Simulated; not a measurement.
Starting structure for the (111) surface of antifluorite Mg2Si in its 1x1 cell (cut with top plane Mg, bottom plane Mg), outermost plane spacing 0.92 Å in the ideal cut.

```xyz
12
Lattice="4.4995 0.0000 0.0000 -2.2497 3.8967 0.0000 0.0000 0.0000 29.0000" Properties=species:S:1:pos:R:3 pbc="T T T"
Mg     0.0000     0.0000     8.0708
Si     0.0000     2.5978     8.9893
Mg     2.2497     1.2989     9.9077
Mg     0.0000     2.5978    11.7446
Si     2.2497     1.2989    12.6631
Mg     0.0000     0.0000    13.5815
Mg     2.2497     1.2989    15.4185
Si     0.0000     0.0000    16.3369
Mg     0.0000     2.5978    17.2554
Mg     0.0000     0.0000    19.0923
Si     0.0000     2.5978    20.0107
Mg     2.2497     1.2989    20.9292
```

Method: PBE (plane waves to 420 eV, PAW).

Model: 12-atom slab, Mg8Si4, 12.9 Å thick at the start, 7x7x1 mesh, Fermi-Dirac 0.025 eV, dipole correction, all atoms relaxed; held to the start's symmetry, so lower structures may exist; no spin, no spin-orbit, no U.

Q: Which atoms move most when this structure relaxes, how far, and what energy is gained?

A: the energy falls by 0.13 eV. Moves over a fifth of the largest (Å, atoms counted from 1):

```json
[
 {"atom": "Mg1", "Δx": "0.00", "Δy": "0.00", "Δz": "0.18"},
 {"atom": "Mg12", "Δx": "0.00", "Δy": "0.00", "Δz": "-0.18"},
 {"atom": "Si2", "Δx": "0.00", "Δy": "0.00", "Δz": "-0.06"},
 {"atom": "Si11", "Δx": "0.00", "Δy": "0.00", "Δz": "0.06"}
]
```

Path of the relaxation:

```tsv
step	E − E_final (eV)	largest force component (eV/Å)
1	0.130	0.552
2	0.012	0.212
3	0.000	0.044
4	0.000	0.005
```
